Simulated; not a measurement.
In a (8,8) BN nanotube, the lowest empty band has its minimum at Γ and lies 0.024 eV higher 0.0781 Å⁻¹ away along the axis.

All values below come from PBE (plane waves to 420 eV, PAW). Mesh 1×1×12. No spin polarisation. Periodic along z alone, with about 11 Å of vacuum beside it. An idealised model, rolled from the flat sheet. Symmetry and one short period hold its shape; lower forms weren't sought.

Task: Estimate the electron mass along the axis.

Result: For a parabola ΔE = ħ²Δk²/2m, and ħ²/2mₑ = 3.810 eV Å². So m/mₑ = 3.810 × 0.0781²/0.024 = 0.97. The curvature over a step a third as long gives 0.96; the band is close to a parabola here.
